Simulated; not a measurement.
Subject: the energy of one form of MgZn3O4 over another. The value is E(A) − E(B), in meV per atom.

A: MgZn3O4 (C2), 32 atoms in the cell; this is a structure built by hand that this text hasn't matched to a measured one, k-point mesh 6×6×4 on the run's own vectors.
```xyz
32
Lattice="6.0021 -3.4627 0.0003 -6.0021 -3.4627 -0.0003 -0.0004 0.0000 -9.0249" Properties=species:S:1:pos:R:3 pbc="T T T"
Zn    -0.9901    -5.1801    -3.3869
Zn     3.9977    -3.4752    -1.1253
O     -1.0063    -5.2064    -1.1290
O      3.9980    -3.4648    -7.8046
Zn    -1.0158    -5.1990    -7.8938
Mg     3.9986    -3.4554    -5.6405
O     -0.9995    -5.1882    -5.6400
O      4.0083    -3.4754    -3.4771
Zn     1.9860    -3.4623    -3.3836
Zn     1.0154    -5.1990    -1.1311
O      2.0191    -3.4686    -1.1290
O      1.0059    -5.2064    -7.8959
Zn     2.0095    -3.4528    -7.8977
Zn     0.9897    -5.1801    -5.6380
O      1.9887    -3.4471    -5.6388
O      0.9990    -5.1882    -3.3849
Zn    -0.9914    -1.7405    -3.3826
Zn    -2.0099    -3.4528    -1.1272
O     -1.0056    -1.7225    -1.0341
O     -2.0195    -3.4686    -7.8959
Mg    -1.0054    -1.7352    -7.8973
Zn    -1.9864    -3.4623    -5.6413
O     -0.9864    -1.7293    -5.7353
O     -1.9891    -3.4471    -3.3861
Mg    -3.9990    -3.4554    -3.3844
Mg     1.0050    -1.7352    -1.1276
O     -3.9984    -3.4648    -1.2203
O      1.0052    -1.7225    -7.9909
Zn    -3.9981    -3.4752    -7.8997
Zn     0.9910    -1.7405    -5.6423
O     -4.0087    -3.4754    -5.5478
O      0.9860    -1.7293    -3.2896
```

B: MgZn3O4 (P1), 32 atoms in the cell; this is a structure built by hand that this text hasn't matched to a measured one, k-point mesh 6×6×4 on the run's own vectors.
```xyz
32
Lattice="6.5738 0.0058 -0.0001 -3.2819 5.6845 0.0000 -0.0001 -0.0001 10.5232" Properties=species:S:1:pos:R:3 pbc="T T T"
Mg     4.9362     0.9635    -0.0071
Zn     0.0028     1.8891     2.6410
O      4.9348     0.9537     1.9872
O      0.0012     1.8925     4.6505
Zn     4.9246     0.9545     5.2757
Mg    -0.0097     1.9086     7.8745
O      4.9416     0.9449     7.2845
O     -0.0005     1.8788     9.8695
Mg     1.6403     0.9618    -0.0189
Zn     3.2865     1.8930     2.6254
O      1.6429     0.9525     1.9782
O      3.2871     1.8955     4.6327
Zn     1.6522     0.9442     5.2738
Zn     3.2974     1.8986     7.8908
O      1.6346     0.9569     7.2829
O      3.2886     1.8868     9.9031
Zn     0.0126     3.7743    -0.0218
Zn     1.6470     4.7456     2.6308
O      0.0075     3.7877     1.9966
O      1.6475     4.7414     4.6432
Zn    -0.0031     3.7973     5.2635
Mg     1.6389     4.7380     7.8758
O      0.0127     3.7892     7.2680
O      1.6444     4.7596     9.8717
Zn     3.2821     3.7919    -0.0241
Zn    -1.6393     4.7427     2.6146
O      3.2886     3.7946     1.9951
O     -1.6408     4.7399     4.6254
Zn     3.2983     3.7911     5.2607
Zn    -1.6324     4.7274     7.8850
O      3.2823     3.7991     7.2672
O     -1.6381     4.7481     9.8984
```

Computed with an electronic-structure code (plane waves, PAW), the program's default PAW set, cutoff 420 eV. The structures are at rest with PBE; other levels are single points on them. HSE06 runs on coarser k-point meshes, mended by the PBE difference between the two meshes. Neutral cells; Fermi-Dirac smearing of at most 0.05 eV in the solids, energies taken to zero width. The lattices are those relaxed with PBE, so at other levels the solids can be strained, which adds to the spread. Larger cells are relaxed from a start prepared with the learned potential CHGNet, on a coarser mesh till forces fall under 0.03 eV/Å, which some starts already meet. A dispersion term (D3(BJ), or D4 for r2SCAN) was computed beside these levels and is taken off wherever the name lacks it. The PAW files were made for PBE and serve at the other functionals too. Space groups of crystals are read within 0.01 Å. No zero-point or thermal terms. No structure search was made; lower ones may exist. No phonons were computed, so the higher form may be unstable once its symmetry is let go.

Q: What value does PBE give?

A: 47 meV/atom for A less B, so MgZn3O4 (P1) (B) lies lower.

Q: List the value at the remaining levels and say how far they part.

A: 
```json
[
 {"Functional": "HSE06", "value (meV/atom)": "42", "less PBE": "-5"}
]
```

The levels shown span 5 meV/atom, from HSE06 (42) to PBE (47).

The program is an electronic-structure code.
